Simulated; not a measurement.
# Response to strain in KCl

Start from KCl in the rock salt structure (space group Fm-3m, No. 225; a = 6.3814 Å). Axes: x, y, z lie along the cube axes.

Strains are applied to the cell and any free atomic positions relax; under biaxial strain the out-of-plane vector relaxes too.

Method: PBE/PAW, spin-orbit coupling left out.

Notes on the quantities. pressure: mean of the normal stresses, compression positive.

| change | ratio −ε⊥/ε∥ | electron mass | pressure |
|---|---|---|---|
| base | – | 0.45 mₑ (at Γ) | 0.00 GPa |
| biaxial strain −2.50 %, plane normal [001], relaxed out of plane | 0.37 | 0.42 mₑ out of plane, 0.46 mₑ in plane (at Γ) | 0.81 GPa |
| biaxial strain −2.00 %, plane normal [001], relaxed out of plane | 0.36 | 0.43 mₑ out of plane, 0.46 mₑ in plane (at Γ) | 0.62 GPa |
| biaxial strain −1.50 %, plane normal [001], relaxed out of plane | 0.36 | – | 0.45 GPa |
| biaxial strain −0.50 %, plane normal [001], relaxed out of plane | – | 0.45 mₑ (at Γ) | 0.14 GPa |
| biaxial strain +0.50 %, plane normal [001], relaxed out of plane | – | 0.45 mₑ (at Γ) | -0.13 GPa |
| biaxial strain +1.00 %, plane normal [001], relaxed out of plane | 0.34 | 0.46 mₑ (at Γ) | -0.25 GPa |
| biaxial strain +1.50 %, plane normal [001], relaxed out of plane | 0.34 | 0.46 mₑ (at Γ) | -0.36 GPa |
| biaxial strain +2.50 %, plane normal [001], relaxed out of plane | 0.34 | 0.48 mₑ out of plane, 0.45 mₑ in plane (at Γ) | ? |
| biaxial strain +3.00 %, plane normal [001], relaxed out of plane | 0.34 | 0.48 mₑ out of plane, 0.45 mₑ in plane (at Γ) | -0.64 GPa |

Q: Fill in the withheld entries from the trend.

A: 
- biaxial strain +2.50 %, plane normal [001], relaxed out of plane, pressure: -0.55 GPa

The levels and masses belong to the bands next to the band gap. Masses are band curvatures over ±0.01 Å⁻¹ around the edge. Whether these cells are dynamically stable was not tested.
